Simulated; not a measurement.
One structure in several materials: (110) film, 5 layers, bare. Model cells with vacuum, each cut from its own PBE crystal and relaxed in the symmetry of the start; in-plane lattice held, smallest surface cell. Spin was allowed only where a name says so.

Candidates: PbTe (rock salt); LiCl (rock salt); LiH (rock salt); KBr (rock salt). No spin-orbit coupling.

Put the candidates in order of gap, lowest first, for the program with PBE.

PbTe (rock salt) (0.43 eV), LiH (rock salt) (2.9 eV), KBr (rock salt) (3.8 eV), LiCl (rock salt) (5.0 eV)
